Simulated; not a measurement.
An input for (MgSe)7/(HgSe)7 zinc blende (110) superlattice on MgSe (MgSe held in this type, which need not be the stable form):

Input:
```yaml
crystal:
  lattice:
    - [4.239295021, 0.0, 0.0]
    - [0.0, 5.994897276, 0.0]
    - [0.0, 0.0, 30.852175967]
  atoms:
    - { symbol: Mg, position: [0.0, 0.0, 0.000000007] }
    - { symbol: Se, position: [0.5, 0.25, 0.000000007] }
    - { symbol: Mg, position: [0.5, 0.5, 0.068703307] }
    - { symbol: Se, position: [0.0, 0.75, 0.068703307] }
    - { symbol: Mg, position: [0.0, 0.0, 0.137406657] }
    - { symbol: Se, position: [0.5, 0.25, 0.137406657] }
    - { symbol: Mg, position: [0.5, 0.5, 0.206110007] }
    - { symbol: Se, position: [0.0, 0.75, 0.206110007] }
    - { symbol: Mg, position: [0.0, 0.0, 0.274813357] }
    - { symbol: Se, position: [0.5, 0.25, 0.274813357] }
    - { symbol: Mg, position: [0.5, 0.5, 0.343516707] }
    - { symbol: Se, position: [0.0, 0.75, 0.343516707] }
    - { symbol: Mg, position: [0.0, 0.0, 0.412220007] }
    - { symbol: Se, position: [0.5, 0.25, 0.412220007] }
    - { symbol: Hg, position: [0.5, 0.5, 0.483648607] }
    - { symbol: Se, position: [0.0, 0.75, 0.483648607] }
    - { symbol: Hg, position: [0.0, 0.0, 0.557802407] }
    - { symbol: Se, position: [0.5, 0.25, 0.557802407] }
    - { symbol: Hg, position: [0.5, 0.5, 0.631956207] }
    - { symbol: Se, position: [0.0, 0.75, 0.631956207] }
    - { symbol: Hg, position: [0.0, 0.0, 0.706110007] }
    - { symbol: Se, position: [0.5, 0.25, 0.706110007] }
    - { symbol: Hg, position: [0.5, 0.5, 0.780263807] }
    - { symbol: Se, position: [0.0, 0.75, 0.780263807] }
    - { symbol: Hg, position: [0.0, 0.0, 0.854417607] }
    - { symbol: Se, position: [0.5, 0.25, 0.854417607] }
    - { symbol: Hg, position: [0.5, 0.5, 0.928571407] }
    - { symbol: Se, position: [0.0, 0.75, 0.928571407] }
basis:
  ecutwfc: 420
  ecutrho_ratio: 4
  xc_grid: 2
kpoints:
  mp_grid: { grid: [7, 5, 1] }
hamiltonian:
  xc: pbe
  dispersion: none
  pseudopotentials: { kind: paw }
scf:
  n_extra_bands: 28
  occupations: { method: fermi_dirac, width: 0.01 }
output:
  forces: true
  stress: true
  eigenstates:
    kpoints:
      - [0, 0, 0]
      - [0, 0, 0.5]
      - [0.5, 0.5, 0]
      - [0.5, 0, 0]
      - [0, 0.5, 0]
    e_range: [-4.0, 6.0]
    localisation: true
relax:
  f_tol: 0.02
  max_steps: 60
  cell: { fix: [a, b, angles], stress_tol: 0.08 }
```

Calculation: PBE (plane waves to 420 eV, PAW). Scalar-relativistic, without spin–orbit coupling. Its k-point mesh 7×5×1, Fermi–Dirac width 0.01 eV.

Task: Write the closing report of this run, without the band table and long remarks, to eight decimals at most.

Result: 
```
SCF converged after 8 iterations
Free energy (F): -186748.047961 eV
Harris-Foulkes:  -186748.047961 eV  (|F-HF|=2.04e-10)
Internal energy: -186748.047800 eV  (E = F + TS)
E sigma→0 (E₀):  -186748.047880 eV
Entropy (-TS):   -0.000161 eV (-0.006 meV/atom)
Fermi energy:    6.704865 eV
--- Per-component energies (eV) ---
  E_band       = -11747.258384
  E_kinetic    = 6415.203413
  E_local      = -84396.007917  (includes V_loc(G=0)·N_el)
  E_nonlocal   = -7164.567613
  E_hartree    = 38541.368198
  E_xc         = -3204.555582
  E_vxc        = -3471.860934  (∫ρ·V_xc dr)
  E_paw        = -98414.178541  (= ΣΔE_a)
  E_vpaw       = -212.759821  (= ΣTr[D̂ρ^β])
  E_aug_tail   = -0.001728  (compensation charges beyond the density's cutoff)
  E_ewald      = -38525.308030
  E_smearing   = -0.000161  (= −TS)
  E_closure    = 0.000000  (closes the sum)
  Σ components = -186748.047961   (vs F -186748.047961, Δ=0.00e0)
--- Forces (eV/Å), atoms counted from 1 ---
  atom   1  Mg     0.00000000     0.00601623     0.01045652
  atom   2  Se     0.00000000    -0.00227482    -0.00901292
  atom   3  Mg     0.00000000     0.00478557     0.01178704
  atom   4  Se     0.00000000     0.00296619    -0.00631175
  atom   5  Mg     0.00000000     0.00491497    -0.00442814
  atom   6  Se     0.00000000    -0.00013599     0.00002688
  atom   7  Mg     0.00000000    -0.00589471     0.00000000
  atom   8  Se     0.00000000     0.00260757     0.00000000
  atom   9  Mg     0.00000000     0.00491497     0.00442814
  atom  10  Se     0.00000000    -0.00013599    -0.00002688
  atom  11  Mg     0.00000000     0.00478557    -0.01178704
  atom  12  Se     0.00000000     0.00296619     0.00631175
  atom  13  Mg     0.00000000     0.00601623    -0.01045652
  atom  14  Se     0.00000000    -0.00227482     0.00901292
  atom  15  Hg     0.00000000    -0.00700112    -0.00330138
  atom  16  Se    0.00000000     0.00661338     0.01729348
  atom  17  Hg     0.00000000    -0.01401606    -0.00297556
  atom  18  Se     0.00000000     0.00181396    -0.00480149
  atom  19  Hg    0.00000000    -0.00242599     0.00368712
  atom  20  Se     0.00000000     0.00112692    -0.00048712
  atom  21  Hg     0.00000000    -0.00246045     0.00000000
  atom  22  Se     0.00000000     0.00097930     0.00000000
  atom  23  Hg    0.00000000    -0.00242599    -0.00368712
  atom  24  Se     0.00000000     0.00112692     0.00048712
  atom  25  Hg     0.00000000    -0.01401606     0.00297556
  atom  26  Se     0.00000000     0.00181396     0.00480149
  atom  27  Hg     0.00000000    -0.00700112     0.00330138
  atom  28  Se    0.00000000     0.00661338    -0.01729348
  max |Σ_I F_I| component: 1.81e-6 eV/Å
--- Stress (GPa, compression-positive) ---
        1.892890       0.000000       0.000000
        0.000000       1.253431       0.000000
        0.000000       0.000000      -0.005819
  P = ⅓ Tr σ = 1.0468 GPa (10.468 kbar)
--- Relaxed structure (4 steps of the walk, 4 accepted, 1 SCFs on fresh bases) ---
  F+E_penalty+E_count = -186748.04796065 eV   max|allowed force component| = 1.729e-2 eV/Å   (the final SCF, on the basis selected at the relaxed cell)
  cell:  # Å, volume = 786.5380 Å³
    - [4.23929502, 0.0, 0.0]
    - [0.0, 5.99489728, 0.0]
    - [0.0, 0.0, 30.94883682]
  atoms:
    - { symbol: Mg, position: [0.0, -0.00564945, 0.00031347] }
    - { symbol: Se, position: [0.5, 0.23910973, 0.00218052] }
    - { symbol: Mg, position: [0.5, 0.49592794, 0.06944695] }
    - { symbol: Se, position: [0.0, 0.74434780, 0.06894538] }
    - { symbol: Mg, position: [0.0, -0.00569110, 0.13756311] }
    - { symbol: Se, position: [0.5, 0.24415327, 0.13770873] }
    - { symbol: Mg, position: [0.5, 0.49449313, 0.20611001] }
    - { symbol: Se, position: [0.0, 0.74436090, 0.20611001] }
    - { symbol: Mg, position: [0.0, -0.00569110, 0.27465691] }
    - { symbol: Se, position: [0.5, 0.24415327, 0.27451128] }
    - { symbol: Mg, position: [0.5, 0.49592794, 0.34277307] }
    - { symbol: Se, position: [0.0, 0.74434780, 0.34327464] }
    - { symbol: Mg, position: [0.0, -0.00564945, 0.41190655] }
    - { symbol: Se, position: [0.5, 0.23910973, 0.41003950] }
    - { symbol: Hg, position: [0.5, 0.49242560, 0.48183305] }
    - { symbol: Se, position: [0.0, 0.76478745, 0.48272478] }
    - { symbol: Hg, position: [0.0, -0.00335813, 0.55710311] }
    - { symbol: Se, position: [0.5, 0.26684655, 0.55713301] }
    - { symbol: Hg, position: [0.5, 0.49702793, 0.63144220] }
    - { symbol: Se, position: [0.0, 0.76771343, 0.63168642] }
    - { symbol: Hg, position: [0.0, -0.00247985, 0.70611001] }
    - { symbol: Se, position: [0.5, 0.26834379, 0.70611001] }
    - { symbol: Hg, position: [0.5, 0.49702793, 0.78077781] }
    - { symbol: Se, position: [0.0, 0.76771343, 0.78053360] }
    - { symbol: Hg, position: [0.0, -0.00335813, 0.85511690] }
    - { symbol: Se, position: [0.5, 0.26684655, 0.85508700] }
    - { symbol: Hg, position: [0.5, 0.49242560, 0.93038697] }
    - { symbol: Se, position: [0.0, 0.76478745, 0.92949523] }
```

Cost: about 26 core-minutes (a rough figure).
